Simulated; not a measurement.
The parent structure is ZnS in the wurtzite structure (space group P6_3mc, No. 186; a = 3.845 Å, c = 6.306 Å).

Levels (PAW, earlier PAW set): PBE (420 eV, no SOC); r2SCAN (500 eV, scalar-relativistic without spin-orbit coupling); HSE06 (420 eV, no spin-orbit coupling); PBE+SOC (420 eV, spin-orbit coupling included).

One geometry, relaxed with PBE, under each level:

Notes on the quantities. electron mass: principal values; hole mass: principal values.

The valence-band top lists the three highest levels at Γ (Kramers pairs under SOC), from the VBM.

```csv
level,band gap,lowest conduction level above the VBM at special points,valence-band top at Γ,electron mass,hole mass,pressure
PBE,2.07 eV,Γ 2.07 eV; A 3.47 eV; L 3.53 eV; M 3.68 eV,"0.00, 0.00, -0.07 eV","0.16, 0.18, 0.18 mₑ (at Γ)",–,0.00 GPa
r2SCAN,2.64 eV,Γ 2.64 eV; A 4.00 eV; L 3.95 eV; M 4.06 eV,–,"0.17, 0.20, 0.20 mₑ (at Γ)",–,-2.14 GPa
HSE06,[?],[?],–,–,–,–
PBE+SOC,2.05 eV,Γ 2.05 eV; A 3.45 eV; L 3.51 eV; M 3.66 eV,"0.00, -0.03, -0.11 eV","0.16, 0.18, 0.18 mₑ (at Γ)","0.31, 0.31, 1.6 mₑ (at Γ)",-0.01 GPa
```

Problem. Give the withheld HSE06 results.

Solution. 
- HSE06, band gap: 3.29 eV
- HSE06, lowest conduction level above the VBM at special points: Γ 3.29 eV; A 4.74 eV; L 4.68 eV

Single points use the geometry relaxed with PBE. Their cutoffs differ, which shifts pressures a little. Differences between runs with and without spin-orbit coupling are approximate. Effective masses come from finite differences of ±0.01 Å⁻¹. Whether these cells are dynamically stable was not tested.
